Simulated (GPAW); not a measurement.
Troubleshooting GPAW: a failed run on LiCaH3 (R-3c, 10 atoms in the cell). The aim is a self-consistent single point with DFT PBEsol, plane waves, GPAW PAW datasets PBEsol (made by gpaw-setup).

Cell that was meant: a = 5.1197 Å, b = 5.1197 Å, c = 5.1197 Å, α = 61.18°, β = 61.18°, γ = 61.18°.

Part of the input:

```python
                                [0.198430, 0.750000, 0.301570]],
              pbc=True)

calc = GPAW(mode=PW(30),
            xc='PBEsol',
            kpts=(5, 5, 5),
            occupations={'name': 'fixed-uniform'},
```

Output, abridged:

```
Input parameters:
  convergence: {bands: -6,
                forces: 0.001}
  kpts: [5 5 5]
  maxiter: 120
  mode: {ecut: 30.0,
         name: pw}
  nbands: -8
  occupations: {name: fixed-uniform}
  symmetry: {symmorphic: False,
             tolerance: 0.0005}
  xc: PBEsol

species:
  Li:
    name: Lithium
    Z: 3.0
    valence: 1
    core: 2
   [... lines left out ...]

Eigensolver

Densities:
  Coarse grid: 8*8*8 grid
  Fine grid: 16*16*16 grid
  Total Charge: 0.000000

Density mixing:
  Method: separate
  Backend: pulay
  Linear mixing parameter: 0.05
  old densities: 5
  Damping of long wavelength oscillations: 50

Hamiltonian:
  XC and Coulomb potentials evaluated on a 16*16*16 grid
  External potential:
    NoExternalPotential

XC parameters: PBEsol with 2 nearest neighbor stencil

Number of atoms: 10
Number of atomic orbitals: 24
Number of bands in calculation: 22
Number of valence electrons: 28
Bands to converge: 16

Density initialized from atomic densities
  22 bands from LCAO basis set

Atomic positions and initial magnetic moments

Positions:
   0 Li     0.000000    0.000000    0.000000    ( 0.0000,  0.0000,  0.0000)
   1 Li     0.000000    0.000001    6.213655    ( 0.0000,  0.0000,  0.0000)
   2 Ca     0.000000    0.000000    3.106828    ( 0.0000,  0.0000,  0.0000)
   3 Ca    -0.000000    0.000001    9.320483    ( 0.0000,  0.0000,  0.0000)
   4 H     -0.268738    1.504324    7.249265    ( 0.0000,  0.0000,  0.0000)
   5 H      0.268738   -1.504323    5.178046    ( 0.0000,  0.0000,  0.0000)
   6 H     -1.168414   -0.984895    7.249265    ( 0.0000,  0.0000,  0.0000)
   7 H      1.168414    0.984896    5.178046    ( 0.0000,  0.0000,  0.0000)
   8 H      1.437151   -0.519427    7.249265    ( 0.0000,  0.0000,  0.0000)
   9 H     -1.437151    0.519428    5.178046    ( 0.0000,  0.0000,  0.0000)

Unit cell:
           periodic     x           y           z      points  spacing
  1. axis:    yes    2.605565    1.504324    4.142437     8     0.5302
  2. axis:    yes   -2.605565    1.504324    4.142437     8     0.5302
  3. axis:    yes    0.000000   -3.008647    4.142437     8     0.5302

  Lengths:   5.119741   5.119741   5.119740
  Angles:   61.184531  61.184531  61.184528

Effective grid spacing dv^(1/3) = 0.5752

Traceback (most recent call last):
   [... frames left out ...]
numpy.linalg.LinAlgError: Internal potrf return info = [21] for slices [0].
```

### Question
Read the log: what does the program object to, and what is the fix?

### Answer
The program objects to the overlap matrix of the bands: its Cholesky factorisation (potrf) fails because the matrix isn't positive definite. The cause is the plane-wave cutoff, an energy given in the wrong unit: PW() reads 30 as eV, which leaves far too few plane waves. To fix it, give the cutoff in eV, at a value of the usual size.

An input that runs soundly differs in these lines (not the only fix; some lines may just follow from the change or write a value another way):
```diff
-calc = GPAW(mode=PW(30),
+calc = GPAW(mode=PW(850),
```

With that input, the run converged in 27 iterations: free energy E − TS (from the program's reference atoms) -33.9402 eV; top of the valence band (on the code's own zero) 2.62 eV; gap on the k-point mesh 2.36 eV; pressure -1.29 GPa; largest force (vector length) 0.009 eV/Å (DFT PBEsol, plane waves, GPAW PAW datasets PBEsol (made by gpaw-setup)).

On the sound input: the starting cell comes from a database of computed structures (which also holds hypothetical and non-ambient phases and stackings), without a prior relaxation at this level.
